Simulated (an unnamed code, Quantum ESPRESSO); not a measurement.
## Si (P1, 4 atoms in the cell) computed with different codes at matched settings

Relaxation of cell and atoms.

```
CELL_PARAMETERS angstrom
      3.83132     0.00000     0.00000
     -1.91566     3.31802     0.00000
      0.00000     0.00000     6.33262
ATOMIC_POSITIONS crystal
  Si 0.32960 0.66628 0.06911
  Si 0.66692 0.32876 0.93630
  Si 0.65714 0.32969 0.56058
  Si 0.34633 0.67527 0.43400
```

Shared settings, as the unnamed code writes them: kpoints.mp_grid.grid = 7 7 4; scf.occupations.method = fermi_dirac; scf.occupations.width = 0.01 eV. Potentials and cutoffs stand in the table.

```
code                                                            model  final volume (Å³/atom)  gap on the mesh (eV)   cutoff
----------------  ---------------------------------------------------  ----------------------  --------------------  -------
Quantum ESPRESSO  LDA (PZ), GBRV 1.5 ultrasoft (LDA) pseudopotentials                   19.67                 0.334    40 Ry
unnamed                   LDA (PW92), default PAW files made with PBE                   19.69                 0.334  default
```

Gaps are read on the mesh.

The spread over the programs that give each value: final volume within 0.02 Å³/atom; gap on the mesh within 0.000 eV.

The same LDA comes in different parametrisations, which differ slightly. The programs treat the finite-basis stress differently while the cell relaxes: the unnamed code adds an estimate of it.

The starting cell comes from a database of computed structures (which also holds hypothetical and non-ambient phases and stackings), without a prior relaxation at this level. Its atoms were displaced at random from the sites of space group no. 194.

Left out of this page: SIESTA (failed or unconverged).

Keys are those of the unnamed code.
